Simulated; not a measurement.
## Element substitutions in CsH

Base system: CsH in the CsCl type structure (space group Pm-3m, No. 221; a = 3.855 Å; a model cell, its experimental status unchecked).

Each row replaces one element on all its sites; cell and atoms are relaxed.

Method: Kohn–Sham DFT with the PBE functional, run with PAW and 420 eV plane waves, no SOC.

**Question.** Only one of these keeps a band gap. Which?
A) H → Rb
B) Cs → Li
C) H → K

**Answer.** B, Cs → Li. Computed: H → K: zero; Cs → Li: 0.71 eV; H → Rb: zero

No phonon test of stability was made. As relaxed here, CsK, LiH and CsRb are hypothetical phases, not in the database extracts checked.
